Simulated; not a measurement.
The structure below was relaxed with plane-wave PAW DFT at the PBE-D3(BJ) level (unnamed code 420 eV), without spin-orbit coupling.

```yaml
crystal:
  lattice:
    - [1.90006, -2.59720, 0.00000]
    - [1.90006, 2.59720, 0.00000]
    - [0.00000, 0.00000, 3.78403]
  atoms:
    - { symbol: Ga, position: [0.00000, 0.00000, 0.00000] }
    - { symbol: As, position: [0.50000, 0.50000, 0.50000] }
```

Q: Find the space group and the Wyckoff positions.

A: Space group Cmmm (No. 65); a = 3.800 Å, b = 5.194 Å, c = 3.784 Å, α = 90.00°, β = 90.00°, γ = 90.00°

```json
[
 {"atom": "Ga", "site": "2a", "symmetry": "mmm", "x": "0.0000", "y": "0.0000", "z": "0.0000"},
 {"atom": "As", "site": "2c", "symmetry": "mmm", "x": "0.0000", "y": "0.5000", "z": "0.5000"}
]
```

Q: Describe the coordination.

A: The crystal has 4 atoms in its conventional cell. Conventional cell: a = 3.8001 Å, b = 5.1944 Å, c = 3.7840 Å, α = β = γ = 90.00°. Ga sees 4 As at 2.681 Å and 4 As at 3.213 Å. As is coordinated by 4 Ga at 2.681 Å and 4 Ga at 3.213 Å (no clear gap to further neighbours). (Neighbours: up to the widest gap in distance over summed covalent radii, below 1.35, at either atom; cation-cation and far metal-metal contacts left out.)

No phonon test of stability was made. The final runs are not spin-polarised. The cell was made from GaAs in the rock salt structure (space group Fm-3m, No. 225; a hypothetical phase, not in the database extracts checked) by this change: the layers are restacked (one layer a cell, next layer shifted by [1/2, 0], start Cmmm; a/√3 is a third of the long diagonal of a hexagonal layer's cell, and shifts in brackets are in units of the in-plane vectors) and relaxed.
